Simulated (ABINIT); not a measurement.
**A short convergence ladder for Cs (C2/m, 1 atom in the cell)**

```xyz
1
Lattice="3.0100 -4.3251 0.0000 3.0100 4.3251 0.0000 -2.5672 0.0000 4.4006" Properties=species:S:1:pos:R:3 pbc="T T T"
Cs    -1.2836     0.0000     2.2003
```

Base method: LDA (PW92), norm-conserving pseudopotentials (PseudoDojo nc-sr-04 LDA standard) (plane waves; ABINIT).

Base settings: pseudos = [Cs.upf]; ecut = 24 Ha; occopt = 7; tsmear = 0.00367493 Ha; ngkpt = 4 4 4; nshiftk = 1; shiftk = 0 0 0; potentials = PseudoDojo nc-sr-04 LDA standard; nband = 10; kptopt = 1.

The count of work is k-points × plane waves × bands × iterations; it is no time. 

**The size of a vacancy's supercell**

On Cs (C2/m, 2 atoms in the cell), and larger cells.

Steps: 2 x 1 x 1 supercell, one Cs atom taken out, nothing relaxed; 2 x 2 x 1 supercell, one Cs atom taken out, nothing relaxed; and so on, with the mesh thinned in proportion.

Only quantities that move along the ladder and can be compared are tabulated.

```tsv
atoms	unrelaxed vacancy energy (eV)	count of work / last
2	0.196	0.46
4	0.303	0.78
8	0.378	1.0
```

Smallest size that holds the unrelaxed vacancy energy within 0.1 eV: not settled: the last two steps still differ by 0.075 eV, over half the tolerance, so the ladder does not show it.

On the base run: the starting cell comes from a database of computed structures (which also holds hypothetical and non-ambient phases and stackings), without a prior relaxation at this level. Its lattice was rescaled by up to half a per cent.
